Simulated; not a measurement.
## Response to strain in K2S

The reference is K$_{2}$S in the anti-fluorite structure (space group Fm-3m, No. 225).

```xyz
3
Lattice="0.0000 3.7310 3.7310 3.7310 0.0000 3.7310 3.7310 3.7310 0.0000" Properties=species:S:1:pos:R:3 pbc="T T T"
K      1.8655     1.8655     1.8655
K      5.5965     5.5965     5.5965
S      0.0000     0.0000     0.0000
```

Cartesian axes are those of the cell as printed.

Strains are applied to the cell and any free atomic positions relax; under biaxial strain the out-of-plane vector relaxes too.

The values are results of DFT with PBE, PAW potentials and a 420 eV plane-wave cutoff, without spin-orbit coupling, not measurements.

| biaxial strain, plane normal [111], relaxed out of plane (%) | out-of-plane strain (%) |
|---|---|
| 0 | 0.00 |
| 0.42 | -0.32 |
| 0.83 | ? |
| 1.25 | -1.01 |
| 1.67 | -1.35 |
| 2.08 | -1.67 |
| 2.5 | -1.99 |

Q: Fit ε⊥ = −νε + γε² (strains in %) to the rows shown and predict the withheld row.

A: Least squares on the printed values gives ν = 0.81 (the biaxial Poisson response) and γ = 0.006 (largest residual 0.02 %); this predicts -0.67 %, and the run gives -0.66 %, in agreement.

Whether these cells are dynamically stable was not tested.
